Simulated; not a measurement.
Results of PBE (PAW) for cubic perovskite RbZnF3.

Numerical settings: plane-wave cutoff 520 eV, 8×8×8 k mesh, Fermi–Dirac smearing 0.01 eV, scalar-relativistic PAW data made under PBE.

Energies at three volumes about the minimum:

| V (Å³/atom) | E − E_lowest (meV/atom) |
|---|---|
| 14.393 | 1.30 |
| 14.687 | 0.00 |
| 14.981 | 1.19 |

**Question.** Fit a parabola by hand: where is the minimum, what lattice constant follows, and what is the bulk modulus?

**Answer.** Slopes: (0.00 − 1.30)/(14.687 − 14.393) = -4.422 and (1.19 − 0.00)/(14.981 − 14.687) = 4.048 meV/Å³. Curvature E″ = 2 × (4.048 − (-4.422))/(14.981 − 14.393) = 28.810 meV/Å⁶. From the middle of the first interval, the slope vanishes at V0 = 14.5400 − (-4.422)/28.810 = 14.693 Å³/atom. B = V0 E″ = 14.693 × 28.810 meV/Å³ × 0.1602 GPa per meV/Å³ = 67.8 GPa. With 5 atoms in the cube, a = (5 × 14.693)^(1/3) = 4.188 Å. The full Birch–Murnaghan fit to all volumes gives V0 = 14.687 Å³/atom and B0 = 67.9 GPa.

Measured, for comparison: equilibrium volume per atom 14.01 Å³/atom (temperature not stated, no zero-point or thermal correction; as tabulated in Moreira and Dias (2007), arXiv:cond-mat/0703451). Computed (rounded) less measured: equilibrium volume per atom +4.9 %.

The program is a first-principles code.
